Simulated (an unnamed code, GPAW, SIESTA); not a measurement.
## One structure in several programs: GaNi4Ge3 (R3, 8 atoms in the cell)

Self-consistent single point.

```
GaNi4Ge3
1.0
    3.30112     1.90590     2.73940
   -3.30112     1.90590     2.73940
    0.00000    -3.81181     2.73940
Ga Ni Ge
1 4 3
Direct
  0.34352   0.34352   0.34352
  0.64155   0.64155   0.64155
  0.35987   0.86109   0.13636
  0.13636   0.35987   0.86109
  0.86109   0.13636   0.35987
  0.65439   0.16090   0.84230
  0.84230   0.65439   0.16090
  0.16090   0.84230   0.65439
```

Shared settings, as the unnamed code writes them: kpoints.mp_grid.grid = 5 5 5; scf.occupations.method = gaussian; scf.occupations.width = 0.05 eV. Potentials and cutoffs stand in the table.

| code | model | pressure (GPa) | largest force (eV/Å) | cutoff |
|---|---|---|---|---|
| GPAW | PBEsol, GPAW PAW datasets PBEsol (made by gpaw-setup) | -4.39 | 0.140 | 800 eV |
| unnamed code | PBEsol, PAW files made with PBE | -5.48 | 0.100 | default |
| SIESTA | GGA PBEsol, numerical atomic orbitals DZP, PseudoDojo PBEsol standard norm-conserving potentials (rewritten from UPF to PSML) | -3.98 | 0.237 | grid 400 Ry |

Size of the force on each atom (eV/Å): Sizes of forces hide their directions.

| code | Ga1 | Ni2 | Ni3 | Ni4 | Ni5 | Ge6 | Ge7 | Ge8 |
|---|---|---|---|---|---|---|---|---|
| GPAW | 0.011 | 0.140 | 0.062 | 0.062 | 0.062 | 0.033 | 0.033 | 0.033 |
| unnamed code | 0.010 | 0.100 | 0.050 | 0.050 | 0.050 | 0.037 | 0.037 | 0.037 |
| SIESTA | 0.091 | 0.031 | 0.095 | 0.095 | 0.095 | 0.237 | 0.237 | 0.237 |

On the unnamed code's run: spin polarisation is off.

The spread over the programs that give each value: pressure within 1.50 GPa; largest force within 0.137 eV/Å.

SIESTA uses small atom-centred bases, whose incompleteness enters pressures, forces and empty levels differently from a plane-wave cutoff. The unnamed code's pressure is given at a fixed set of plane waves, as the other plane-wave codes print theirs; with its correction for the finite basis it is -5.41 GPa. In the force vectors, SIESTA (by 0.203) lies more than 0.08 eV/Å from the median of the plane-wave programs.

On the base mesh (4 4 4) the same programs gave: the unnamed code pressure -5.72 GPa; GPAW pressure -4.64 GPa; SIESTA pressure -4.22 GPa.

The starting cell comes from a database of computed structures (which also holds hypothetical and non-ambient phases and stackings), without a prior relaxation at this level.

Left out of this page: CP2K (unsound by tests on forces, stress, charge or solver warnings).

Keys are those of the unnamed code.
